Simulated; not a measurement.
Base system: ZrO$_{2}$ in the anatase structure (space group I4_1/amd, No. 141; a = 3.998 Å, c = 10.654 Å; a cell from a computed database, its experimental status unchecked).

Method: Kohn–Sham DFT with the PBEsol functional, run with PAW and 420 eV plane waves, without spin-orbit coupling, earlier PAW set.

Carriers are added at fixed cell with a uniform background; the Fermi–Dirac width is that of 300 K.

One change was made to it. Results:

The gap between the host's bands goes up by 0.119 eV (3.91 eV → 4.02 eV); the Fermi level relative to the doped band's edge (positive inside the band; to 0.05 eV) comes out as +0.10 eV; the gap character stays indirect, M → Γ.

Which of these changes matches the shifts?
A) electrons 1.0×10^22 cm⁻³
B) electrons 2.0×10^21 cm⁻³
C) holes 5.0×10^21 cm⁻³
D) holes 3.0×10^21 cm⁻³

D, holes 3.0×10^21 cm⁻³. For comparison, the gap between the host's bands in the other runs: electrons 1.0×10^22 cm⁻³ gives 4.17 eV; electrons 2.0×10^21 cm⁻³ gives 3.96 eV; holes 5.0×10^21 cm⁻³ gives 4.10 eV.

Carriers are added with a uniform compensating background; total energy and stress of such cells depend on the potential's zero and are not compared; many-body gap narrowing is missing at this level. Whether these cells are dynamically stable was not tested. This is not the structure that ZrO2 has at room temperature and ambient pressure.
